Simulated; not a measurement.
# InBi (model structure, within 0.1 Å of Fm-3m, No. 225, 2 atoms in the cell)

Level of theory: PBE-D3(BJ) (plane waves, PAW).

Numerical settings: plane-wave cutoff 500 eV, 16×16×16 k mesh, Fermi–Dirac smearing 0.1 eV, scalar-relativistic PAW data made under PBE.

Cell (relaxed at this level):

```yaml
crystal:
  lattice:
    - [2.19585, 1.26777, 3.62378]
    - [-2.19585, 1.26777, 3.62378]
    - [0.00000, -2.53555, 3.62378]
  atoms:
    - { symbol: In, position: [0.75000, 0.75000, 0.75000] }
    - { symbol: Bi, position: [0.25000, 0.25000, 0.25000] }
```

```yaml
band_gap: none
```

Spin–orbit coupling is not included; it can shift volumes and moduli of such heavy elements.

A model structure was made by putting elements into a prototype or built by hand; it is no filed structure, need not be a known phase, and can be a saddle point held by its symmetry.

The program is a quantum-chemistry and plane-wave code.
